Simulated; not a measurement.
## A computed series for BaGaSnH: thickness series

The reference is BaGaSnH (space group P3m1, No. 156; a = 4.555 Å, c = 5.243 Å).

Free-standing slabs (4 atom(s) a layer) normal to the stacking axis with 15 Å of vacuum; in-plane cell relaxed.

Calculations: DFT with PBE-D3(BJ), PAW potentials and a 420 eV plane-wave cutoff, no spin-orbit coupling.

Notes on the quantities. excess energy per area of both faces: slab less bulk energy over the cell's area: twice a surface energy; uncertain by up to 0.1 J/m².

| change | thickness between the outermost nuclei | excess energy per area of both faces | band gap |
|---|---|---|---|
| base | – | – | 0.26 eV |
| 1 layer | 3.65 Å | 1.68 J/m² | 0.19 eV |
| 2 layers | 8.27 Å | 2.1 J/m² | zero |
| 3 layers | 13.50 Å | 2.2 J/m² | zero |
| 4 layers | 18.75 Å | 2.2 J/m² | zero |

The excess energy carries the mismatch between the slab's and the bulk's meshes. No phonon test of stability was made. All final runs are without spin polarisation. A zero or small gap of BaGaSnH can be the functional's error rather than a property of the material.
